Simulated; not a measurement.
Consider GaAgSe$_{2}$ in the chalcopyrite structure (space group I-42d, No. 122).

```
GaAgSe2
1.0
   -2.95827     2.95827     5.55152
    2.95827    -2.95827     5.55152
    2.95827     2.95827    -5.55152
Ag Ga Se
2 2 4
Direct
  0.75000   0.25000   0.50000
  0.00000   0.00000   0.00000
  0.25000   0.75000   0.50000
  0.50000   0.50000   0.00000
  0.15011   0.12500   0.52511
  0.59989   0.62500   0.47489
  0.37500   0.84989   0.97489
  0.87500   0.40011   0.02511
```

Computed with PBEsol, PAW, 420 eV (no SOC).

Carriers are added at fixed cell with a uniform background; the Fermi–Dirac width is that of 300 K.

One change was made to it. Results:

The gap between the host's bands goes up by 0.016 eV to 0.24 eV; the largest internal atomic displacement comes out as 0.017 Å; the Fermi level relative to the doped band's edge (positive inside the band; to 0.05 eV) is +0.30 eV; the gap character stays direct at Γ.

Which change produced these results?
(A) electrons 2.0×10^21 cm⁻³
(B) holes 2.0×10^21 cm⁻³
(C) holes 7.0×10^21 cm⁻³

B, holes 2.0×10^21 cm⁻³. For comparison, the Fermi level from band edge in the other runs: electrons 2.0×10^21 cm⁻³ gives +1.40 eV; holes 7.0×10^21 cm⁻³ gives +0.55 eV.

Carriers are added with a uniform compensating background; total energy and stress of such cells depend on the potential's zero and are not compared; many-body gap narrowing is missing at this level. Stability against distortions was not tested. The zero or small gap of GaAgSe2 can change with the level of theory.
